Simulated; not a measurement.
A computed series for SiS2: pressure series

Base system: SiS2 (space group Ibam, No. 72; a = 5.803 Å, b = 9.892 Å, c = 5.546 Å; made of chains).

Cell and atoms are relaxed at each pressure.

The values are results of Kohn–Sham DFT with the r2SCAN functional, run with PAW and 500 eV plane waves, no spin-orbit coupling, not measurements.

Computed cases, in order: 0 GPa (base); pressure 1.8 GPa; pressure 4.2 GPa; pressure 9 GPa; pressure 18 GPa; pressure 30 GPa; pressure 45 GPa; pressure 60 GPa.

Q: Between which two neighbouring cases does the band gap open or close?

A: Between pressure 45 GPa (0.38 eV) and pressure 60 GPa (zero). The whole series: 0 GPa (base): 3.31 eV; pressure 1.8 GPa: 3.01 eV; pressure 4.2 GPa: 2.78 eV; pressure 9 GPa: 2.54 eV; pressure 18 GPa: 2.02 eV; pressure 30 GPa: 1.26 eV; pressure 45 GPa: 0.38 eV; pressure 60 GPa: zero.

A case with no gap was solved on a k-mesh chosen for an insulator, which is coarse for it. Load acts through the strain it causes; cell and atoms are relaxed under it. No phonon test of stability was made. Competing high-pressure phases were not computed. All final runs are without spin polarisation. No dispersion term is included, though the crystal is made of layers, chains or molecules, so its spacings can come out too wide. The zero or small gap of SiS2 under pressure 60 GPa can change with the level of theory.
